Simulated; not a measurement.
```xyz
18
Lattice="2.8559 0.0000 0.0000 -1.4279 2.4733 0.0000 0.0000 0.0000 42.1642" Properties=species:S:1:pos:R:3 pbc="T T T"
Al     0.0000     0.0000     0.0055
Al     0.0000     3.2977     2.3555
Al     0.0000     1.6488     4.6849
Al     0.0000     0.0000     7.0143
Al     0.0000     3.2977     9.3643
Al     0.0000     0.0000    11.7123
Al     0.0000     1.6488    14.0603
Al     0.0000     0.0000    16.4103
Al     0.0000     3.2977    18.7397
Al     0.0000     1.6488    21.0690
Al     0.0000     0.0000    23.4190
Al     0.0000     1.6488    25.7670
Al     0.0000     3.2977    28.1150
Al     0.0000     1.6488    30.4650
Al     0.0000     0.0000    32.7944
Al     0.0000     3.2977    35.1238
Al     0.0000     1.6488    37.4738
Al     0.0000     3.2977    39.8218
```

Level of theory: PBE (plane waves to 420 eV, PAW). Spin–orbit coupling is left out. Its k-point mesh 27×27×3, Fermi–Dirac width 0.1 eV.

Problem. Which polytype is this, and how does it compare with the cubic form?

Solution. Al 18R (hccchc), stacking ACBACABACBABCBACBC, hexagonality 33 %, space group R-3m (a stacking that need not occur in nature); +9 meV/atom against 3C, layer spacing over a = 0.8202 (ideal 0.8165).
